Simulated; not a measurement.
Start from AlRu in the CsCl type structure (space group Pm-3m, No. 221; relaxed with 0.1 eV smearing).

```
AlRu
1.0
    3.00482     0.00000     0.00000
    0.00000     3.00482     0.00000
    0.00000     0.00000     3.00482
Al Ru
1 1
Direct
  0.50000   0.50000   0.50000
  0.00000   0.00000   0.00000
```

Cartesian axes are those of the cell as printed.

Computed with Kohn–Sham DFT with the PBE functional, run with PAW and 420 eV plane waves, scalar-relativistic without spin-orbit coupling.

One thing is altered: biaxial strain −0.83 %, plane normal [111], relaxed out of plane (Cartesian); in-plane vectors clamped, the third vector and the atoms free.

### Question
What happens to the ratio −ε⊥/ε∥?

### Answer
The ratio −ε⊥/ε∥ amounts to 0.68.

Whether these cells are dynamically stable was not tested. The final runs are not spin-polarised.
